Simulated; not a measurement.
## How far PBE and r2SCAN part for WC, uniaxial strain ε_xx = +2.72 %

The parent structure is WC (space group P-6m2, No. 187; a = 2.922 Å, c = 2.846 Å; relaxed with 0.1 eV smearing). Axes: x lies along a and z along c of the hexagonal cell.

(Cell as relaxed with PBE.)

Levels (PAW): PBE (420 eV, no spin-orbit coupling); r2SCAN (500 eV, no SOC).

Each level relaxes its own structure.

| base | PBE | r2SCAN |
|---|---|---|
| volume per atom | 10.53 Å³ | 10.42 Å³ |
| lattice parameter a | 2.922 Å | 2.913 Å |
| band gap | zero | zero |

The change: the cell is stretched by 2.72 % along x with no lateral relaxation; the atoms relax in the strained cell.

| quantity | PBE | r2SCAN |
|---|---|---|
| pressure (mean of the normal stresses, compression positive) | -9.1 GPa | -9.6 GPa |
| shortest interatomic distance | 2.213 Å | 2.205 Å |
| energy relative to the base (free energy F) | +16 meV/atom | +17 meV/atom |
| band gap | zero | zero |

PBE's pressure lies 0.5 GPa above r2SCAN's; PBE's shortest interatomic distance lies 0.008 Å above r2SCAN's (0.4 %); PBE's energy relative to the base lies 0.7 meV/atom below r2SCAN's; the two agree on the band gap. Neither level is exact; r2SCAN is the comparison here, not a measurement.

No phonon test of stability was made. The final runs are not spin-polarised.
